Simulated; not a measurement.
**ScAl2: pressure −1 GPa**

The reference is ScAl2 in the cubic Laves (MgCu2 type) structure (space group Fd-3m, No. 227; a = 7.5274 Å; a cell from a computed database, its experimental status unchecked).

One thing is altered: hydrostatic tension (pressure −1 GPa).

Computed with PBEsol (plane waves to 420 eV, PAW, no SOC). Γ-centred 11×11×11 mesh, Fermi–Dirac width 0.05 eV.

| quantity | base | changed | shift |
|---|---|---|---|
| density | 3.08 g/cm³ | 3.05 g/cm³ | -0.03 g/cm³ |
| shortest interatomic distance | 2.661 Å | 2.671 Å | +0.010 Å |
| enthalpy H = E + PV relative to the base's energy | – | -0.11 eV/atom | – |
| band gap | zero | zero | – |

Final structure:

```xyz
6
Lattice="0.0000 3.7776 3.7776 3.7776 0.0000 3.7776 3.7776 3.7776 0.0000" Properties=species:S:1:pos:R:3 pbc="T T T"
Sc     0.0000     0.0000     0.0000
Sc     1.8888     1.8888     1.8888
Al     4.7220     4.7220     4.7220
Al     4.7220     2.8332     2.8332
Al     2.8332     2.8332     4.7220
Al     2.8332     4.7220     2.8332
```

Load acts through the strain it causes; cell and atoms are relaxed under it. No phonon test of stability was made. All final runs are without spin polarisation.

The program is a code for electronic structure.
